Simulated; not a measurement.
O on the 1x1 (10-10) surface of wurtzite AlN (cut with top plane Al + N), one in a 1x1 cell, energies for each (15.7 Å²). Energies are against ½ O2(g), without zero-point or thermal terms; each row is named by its start (#2, #3: further inequivalent places of a kind).

Calculation: PBE (plane waves to 420 eV, PAW).

Model: 17-atom slab, 8.9 Å thick at the start under the adsorbate (thin: gaps and levels are the slab's own), 6x4x1 mesh, Fermi-Dirac 0.01 eV, dipole correction, 8 atoms held, the rest relaxed; each run with such symmetry as its start has; spin-polarised, no spin-orbit, no U, no dispersion correction.

A negative adsorption energy means that the adsorbate is more stable on the surface than in its reference. Heights count from the host atoms within 0.3 Å of the top one. Moments of ungapped slabs depend on the mesh.

```tsv
starting site	E_ads (eV)	height (Å)	nearest host atom (Å)	bonded to	change of the vacuum step (eV)	lateral drift (Å)	moment (μB)
top N	-0.67	1.33	N 1.53	Al + N	2.29	0.8	0.0
top Al	0.55	1.54	Al 1.79	Al	?	1.3	2.0
top Al #2	-0.14	0.95	Al 1.85	2 Al	1.62	2.1	2.0
hollow Al-Al-N-N	-0.67	1.33	N 1.54	Al + N	2.29	1.4	0.0
hollow beside Al	?	0.86	N 1.56	2 Al + N	0.43	0.5	0.0
bridge Al-Al-Al-N (span 3.1 Å)	-0.14	0.95	Al 1.85	2 Al	1.61	1.3	2.0
```

Q: Fill in the missing entries.

A: 
- top Al, change of the vacuum step (eV): 2.61
- hollow beside Al, E_ads (eV): -0.59
